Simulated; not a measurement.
Cost and result by functional for the surface energy of the (110) surface of zinc-blende AlAs in its 1x1 cell (cut with top plane Al + As, bottom plane Al + As), outermost plane spacing 2.03 Å in the ideal cut, in the program (plane waves, PAW). Single points on the PBE structure, on one kind of machine; costs are rough ratios of the slab run's core time (references not counted) to the cheapest single point. r2SCAN's cost holds its higher cutoff (500 against 420 eV). Differences are taken against HSE06 for comparison alone: no measured value is at hand, so the table doesn't rank accuracy. HSE06 ran on a coarser k-mesh, which lowers its cost and carries part of its shift.

Model: 14-atom slab, Al7As7, 12.2 Å thick at the start, 6x5x1 mesh, Fermi-Dirac 0.025 eV, dipole correction, all atoms relaxed; held to the start's symmetry, so lower structures may exist; no spin, no spin-orbit, no U. These notes are the PBE run's.

```csv
functional,relative cost,surface energy (J/m²),less HSE06 (J/m²)
LDA,1,0.89,0.08
PBEsol,1,0.81,0.00
RPBE,1,0.61,-0.20
r2SCAN,3,0.86,0.05
HSE06,20,0.81,0.00
PBE (the relaxed run's value),–,0.71,-0.10
```

The values span 0.28 J/m², while the single points' costs differ by a factor of roughly 20. Differences are of unrounded values.

The program is a quantum-chemistry and plane-wave code.
